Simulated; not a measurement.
Take Al in the fcc (Cu type) structure (space group Fm-3m, No. 225; relaxed with 0.1 eV smearing) as the base.

```xyz
1
Lattice="0.0000 1.9919 1.9919 1.9919 0.0000 1.9919 1.9919 1.9919 0.0000" Properties=species:S:1:pos:R:3 pbc="T T T"
Al     0.0000     0.0000     0.0000
```

Cartesian axes are those of the cell as printed.

The values are results of DFT with LDA, PAW potentials and a 420 eV plane-wave cutoff, scalar-relativistic without spin-orbit coupling, not measurements.

Before the change:

Shortest interatomic distance: 281.7 pm

Now apply this change: biaxial strain −1.25 %, plane normal [111], relaxed out of plane (Cartesian); in-plane vectors clamped, the third vector and the atoms free.

Q: How does this affect the out-of-plane strain?

A: The out-of-plane strain amounts to +1.28 %.

Q: What does the calculation give for the shortest interatomic distance after the change?

A: The shortest interatomic distance decreases by 3.5 pm (281.7 pm → 278.2 pm).

Q: Estimate the effect on the energy relative to the base.

A: The energy rises by 2.0 meV/atom.

No phonon test of stability was made.
